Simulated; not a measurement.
The parent structure is PbSe in the rock salt structure (space group Fm-3m, No. 225; a = 6.102 Å).

The change: full substitution Se → S; the structure is relaxed again.

Levels (PAW): PBEsol (420 eV, no spin-orbit coupling); r2SCAN (500 eV, no spin-orbit coupling); HSE06 (420 eV, spin-orbit coupling left out).

One geometry, relaxed with PBEsol, under each level:

```tsv
level	band gap	lowest conduction level above the VBM at special points	electron mass	hole mass	pressure
PBEsol	0.19 eV	L 0.19 eV; W 2.08 eV; U 3.23 eV; K 3.23 eV	0.071 mₑ along k, 0.15 mₑ across (at L)	0.076 mₑ along k, 0.11 mₑ across (at L)	0.00 GPa
r2SCAN	0.55 eV	L 0.55 eV; W 2.42 eV; U 3.58 eV; K 3.58 eV	0.15 mₑ along k, 0.17 mₑ across (at L)	0.18 mₑ along k, 0.11 mₑ across (at L)	2.27 GPa
HSE06	(withheld)	(withheld)	–	–	–
```

Give the withheld HSE06 results.


- HSE06, band gap: 0.72 eV
- HSE06, lowest conduction level above the VBM at special points: L 0.72 eV; W 2.70 eV; U 3.90 eV; Γ 6.05 eV

Single points use the geometry relaxed with PBEsol. Their cutoffs differ, which shifts pressures a little. HSE06 gaps are upper bounds (no full band path). With Pb present, leaving out spin-orbit coupling can change the band edges. Masses are band curvatures over ±0.01 Å⁻¹ around the edge. Along k means along the line from Γ to the band edge. Whether these cells are dynamically stable was not tested. The zero or small gap of PbS and PbSe can change with the level of theory.
